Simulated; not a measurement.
# Si interstitial started as a split pair with Si in 6H silicon carbide

Calculation: PBE, PAW (plane waves to 420 eV). Cell: 144 sites, 3×2×1 repeats of a cell of 24 atoms; final energies on a 2×2×1 shifted mesh. Site at the start: split with Si(k2). Charged cells carry a point-charge image correction with potential alignment at far atoms. Dielectric constants: PBE linear response of the host. Host gap at this level: 2.01 eV. These values are not converged in cell size to better than tenths of an eV. Levels are measured in PBE's own, too narrow, gap. Spin–orbit coupling is left out. Each state is the lowest found from its start.

Formation energies E_f are given with the Fermi level at the valence-band maximum. Chemical conditions: C-rich (Δμ(Si) = -0.41 eV; only phases computed here count, gases as isolated molecules at 0 K); Si-rich (Δμ(Si) = 0.00 eV; only phases computed here count, gases as isolated molecules at 0 K). Reference phases: Si: silicon.

The name describes the start; the neighbours show where the atoms ended.

Charges with a result: +2, +1, 0, −1. Others weren't obtained, and one of them could lie lower, also by skipping a charge.

```csv
charge,moment (μB),largest move off a lattice site (Å),neighbours of the last Si atom of the defect at the end (Å),image correction with alignment (eV),"E_f, C-rich (eV)","E_f, Si-rich (eV)",above the lowest spin state (eV)
+2,2.0,0.27,"C 1.77, C 1.97, C 1.98, Si 2.16, Si 2.32, Si 2.45, Si 2.46",0.83,7.67,7.26,0.00
+2,not spin-polarised,0.30,"C 1.76, C 1.93, C 1.93, Si 2.13, Si 2.35, Si 2.49, Si 2.49",0.83,7.79,7.39,0.13
+1,1.0,0.29,"C 1.76, C 1.97, C 1.97, Si 2.14, Si 2.34, Si 2.48, Si 2.48",0.28,8.31,7.90,0.00
0,not spin-polarised,0.27,"C 1.78, C 2.00, C 2.01, Si 2.13, Si 2.31, Si 2.40, Si 2.41",0.00,9.37,8.97,0.00
−1*,quenched,0.28,"C 1.78, C 2.00, C 2.02, Si 2.13, Si 2.31, Si 2.40, Si 2.41",–,–,–,0.00
```

* At this level the carrier isn't localised at the defect: at charge −1 electrons occupy the conduction band. Such a state is shallow or no state of the defect, and this cell gives it no level.

Starting moments that weren't kept: charge −1 began with 1 μB and ended with 0.0.

Not the lowest form: the same atoms on another site or from another start ended lower, by 1.82 eV at charge +2; by 0.31 eV at charge +1; by 0.28 eV at charge 0. The levels below are those of this configuration alone.

Transition levels above the valence-band maximum: ε(+2/+1) = 0.64 eV; ε(+1/0) = 1.07 eV.

Flagged in the runs: a doubtful potential alignment, a host whose relaxation on this sampling wasn't shown to rest.
